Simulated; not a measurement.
Surface energy of the (100) surface of rock-salt TiN in its 1x1 cell (cut with top plane N + Ti, bottom plane N + Ti), outermost plane spacing 2.12 Å in the ideal cut, worked from total energies, which count from the potentials' own zero.

Level of theory: PBE (plane waves to 420 eV, PAW).

Model: 4-atom slab, N2Ti2, 2.1 Å thick at the start (thin: gaps and levels are the slab's own), 12x12x1 mesh, Fermi-Dirac 0.1 eV, dipole correction, all atoms relaxed; start symmetry kept, larger cells not searched; no spin, no spin-orbit, no U.

| quantity | value |
|---|---|
| slab, N2Ti2 | -5772.7259 eV |
| bulk cell, NTi, on the slab's in-plane mesh | -2887.1086 eV |
| area of one face | 9.018 Å² |

Question: What surface energy follows, as the mean over the slab's two faces?

Answer: the slab holds N = 2 bulk cells, so E(slab) − N·E(bulk) = 1.491 eV. Divided by 2A = 18.04 Å² this is 82.7 meV/Å², and with 1 eV/Å² = 16.02 J/m², γ = 1.32 J/m².
